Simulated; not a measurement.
## A computed series for CsPbBr3: point defects

Base system: a 20-atom supercell of CsPbBr3 in the cubic perovskite structure (space group Pm-3m, No. 221; a = 5.872 Å) at its relaxed geometry.

One neutral defect a cell, atoms relaxed at fixed cell.

Method: PBEsol, no spin-orbit coupling, earlier PAW set.

```tsv
variant	total moment of the cell	largest displacement of a host atom from its site in the perfect cell	pressure
perfect supercell	–	–	0.0 GPa
Cs vacancy, symmetric start	0.0 μB	0.17 Å	-0.7 GPa
Pb on a Br site (antisite), symmetric start	1.7 μB	0.37 Å	0.5 GPa
Cs on a Pb site (antisite)	0.0 μB	1.53 Å	0.1 GPa
```

The magnetic state is the one reached from the starting moments; the real material's order can differ, and small cells can't hold many antiferromagnetic ones. In so small a cell the defect repeats every few ångströms: this is an ordered compound, not a dilute defect. A case with no gap was solved on a k-mesh chosen for an insulator, which is coarse for it. Defects with a symmetric start kept the site's symmetry and may sit on a saddle; the others started slightly shaken. Seeded moments were not kept for Cs vacancy and Cs on a Pb site (antisite). Many cubic perovskites are stable only at high temperature; tilts and polar distortions were not tested. This is not the structure that CsPbBr3 has at room temperature and ambient pressure.
